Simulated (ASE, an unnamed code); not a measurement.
One thermal frame of CoSi2, cell Co32Si64, held well above this temperature first [in the CHGNet run: it was liquid; mean temperature 2095 K (target 2000 K); density 4.31 g/cm³, volume +15 % from the start crystal's; mean pressure -0.6 GPa against a target of 0], 2000 K, computed in the unnamed code (plane waves, PAW) at several levels on the same positions and k-sampling (one point, (1/4, 1/4, 1/4)); no spin polarisation or spin-orbit coupling.

The frame comes from MD with CHGNet (ASE). The base level is PBE (cutoff 420 eV), whose static pressure on this k-sampling is 0.9 GPa. On the run's last frame a denser k-mesh moved the forces by 0.034 eV/Å rms, the static pressure by 0.00 GPa and the free energy by 0 meV/atom, which is about how far such values are converged. That check is the base level's. Differences between levels on one k-sampling err less than the absolute values. Cutoffs of the other levels: 500 eV for r2SCAN, the files' default (420 eV for most) otherwise. Volume per atom 14.77 Å³.

```tsv
level	static pressure less the base's (GPa)	rms force change from the base (eV/Å)	cost
PBE	0	0	(base)
r2SCAN	[?]	0.11	very roughly 25 core-minutes
```

Problem. Some entries are withheld; supply them.

Solution. 
- r2SCAN, static pressure less the base's (GPa): -3.4

The unnamed code is a quantum-chemistry and plane-wave program.
